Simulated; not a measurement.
ZrO2, response to strain

Take ZrO$_{2}$ (space group Pnma, No. 62; a = 7.646 Å, b = 3.425 Å, c = 5.394 Å; a cell from a computed database, its experimental status unchecked) as the base. Axes: x, y, z lie along a, b, c of the conventional cell.

Strains are applied to the cell and any free atomic positions relax; under biaxial strain the out-of-plane vector relaxes too.

Calculations: DFT with PBEsol, PAW potentials and a 420 eV plane-wave cutoff, no spin-orbit coupling.

Notes on the quantities. pressure: mean of the normal stresses, compression positive.

| variant | volume per atom | pressure | band gap |
|---|---|---|---|
| base | 11.77 Å³ | 0.00 GPa | 4.14 eV |
| biaxial strain +1.72 %, plane normal [001], relaxed out of plane | 12.05 Å³ | -3.71 GPa | 3.99 eV |
| uniaxial strain ε_xx = +4.94 % | 12.35 Å³ | -6.72 GPa | 4.05 eV |
| uniaxial strain ε_yy = +2.70 % | 12.09 Å³ | -4.05 GPa | 4.01 eV |

Stability against distortions was not tested. This is not the structure that ZrO2 has at room temperature and ambient pressure.
